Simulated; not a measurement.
System: TbSi2 (I4₁/amd, No. 141; structure not from a measured cell). Method: PBEsol (PAW).

Run with plane-wave cutoff 500 eV, 14×14×14 k mesh, Fermi–Dirac smearing 0.05 eV, spin-polarised start, scalar-relativistic PAW data made under PBE.

Cell (relaxed at this level):

```
TbSi2
1.0
   -1.96545     1.96545     7.08744
    1.96545    -1.96545     7.08744
    1.96545     1.96545    -7.08744
Tb Si
2 4
Direct
  0.25000   0.75000   0.50000
  0.50000   0.50000   0.00000
  0.83211   0.33211   0.50000
  0.08211   0.08211   0.00000
  0.91789   0.91789   0.00000
  0.66789   0.16789   0.50000
```

Predict the magnetic moment (largest site, within a sphere).


* **magnetic moment (largest site, within a sphere)**: 5.80 μB

The run finds no gap.

Note: the magnetic order was assumed, not searched for or taken from measurement; the relaxation could not lower the start's symmetry, so the cell can be a saddle point above a distorted one; the 4f shell is treated without U or exact exchange, so its levels and filling can be wrong.

Moments are spin moments.

Spin–orbit coupling is not included.

The computed numbers hold no vibrational or temperature effects.
